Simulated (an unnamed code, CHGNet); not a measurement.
## CsICl2 (R-3m, No. 166; start mp-22990): properties by level of theory

```json
[
 {"level (code)": "CHGNet 0.3.0 (CHGNet)", "lattice parameter a (Å)": "[?]", "lattice parameter c (Å)": "12.338"},
 {"level (code)": "CHGNet-r²SCAN (CHGNet)", "lattice parameter a (Å)": "6.381", "lattice parameter c (Å)": "12.271"},
 {"level (code)": "PBEsol (unnamed code)", "lattice parameter a (Å)": "6.219", "lattice parameter c (Å)": "12.322"}
]
```

Q: Fill in the missing entries.

A: 
- CHGNet 0.3.0 (CHGNet), lattice parameter a (Å): 6.538

Caveats: the relaxation could not lower the start's symmetry, so the cell can be a saddle point above a distorted one (CHGNet 0.3.0, CHGNet-r²SCAN, PBEsol). The unnamed code's density-functional and Hartree–Fock values are scalar-relativistic unless marked +SOC, with PAW data made under PBE.

Computed values are for the static lattice.

A start named mp-… is a Materials Project structure, which can be a computed phase never made.

The unnamed code is a first-principles code.
